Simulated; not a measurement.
A 32-atom cell of W on the Cu site in fcc Cu, charge 0, off equilibrium (a step of a relaxation). Calculation: PBE, PAW (plane waves to 420 eV). 6×6×6 shifted k-points, no spin polarisation. The relaxation began from host sites. No random moves were made, so the site's symmetry is held.

```
32
Lattice="7.260 0.000 0.000 0.000 7.260 0.000 0.000 0.000 7.260" Properties=species:S:1:pos:R:3 pbc="T T T"
W      0.000     0.000     0.000
Cu     0.000     1.815     1.815
Cu     1.815     0.000     1.815
Cu     1.815     1.815     0.000
Cu     0.000     0.000     3.630
Cu     0.000     1.815     5.445
Cu     1.815     0.000     5.445
Cu     1.815     1.815     3.630
Cu     0.000     3.630     0.000
Cu     0.000     5.445     1.815
Cu     1.815     3.630     1.815
Cu     1.815     5.445     0.000
Cu     0.000     3.630     3.630
Cu     0.000     5.445     5.445
Cu     1.815     3.630     5.445
Cu     1.815     5.445     3.630
Cu     3.630     0.000     0.000
Cu     3.630     1.815     1.815
Cu     5.445     0.000     1.815
Cu     5.445     1.815     0.000
Cu     3.630     0.000     3.630
Cu     3.630     1.815     5.445
Cu     5.445     0.000     5.445
Cu     5.445     1.815     3.630
Cu     3.630     3.630     0.000
Cu     3.630     5.445     1.815
Cu     5.445     3.630     1.815
Cu     5.445     5.445     0.000
Cu     3.630     3.630     3.630
Cu     3.630     5.445     5.445
Cu     5.445     3.630     5.445
Cu     5.445     5.445     3.630
```

Problem. Which atoms (counted from 1) feel the largest forces, and how much energy is released by the end of this relaxation?

Solution. 
| atom | Fx | Fy | Fz | size (eV/Å) |
|---|---|---|---|---|
| Cu2 | 0.00 | 0.21 | 0.21 | 0.30 |
| Cu3 | 0.21 | 0.00 | 0.21 | 0.30 |
| Cu4 | 0.21 | 0.21 | 0.00 | 0.30 |
| Cu6 | 0.00 | 0.21 | -0.21 | 0.30 |
| Cu7 | 0.21 | 0.00 | -0.21 | 0.30 |
| Cu14 | 0.00 | -0.21 | -0.21 | 0.30 |
| Cu12 | 0.21 | -0.21 | 0.00 | 0.30 |
| Cu10 | 0.00 | -0.21 | 0.21 | 0.30 |
| Cu28 | -0.21 | -0.21 | 0.00 | 0.30 |
| Cu23 | -0.21 | 0.00 | -0.21 | 0.30 |
| Cu19 | -0.21 | 0.00 | 0.21 | 0.30 |
| Cu20 | -0.21 | 0.21 | 0.00 | 0.30 |
Relaxation lowers the energy by 0.050 eV.
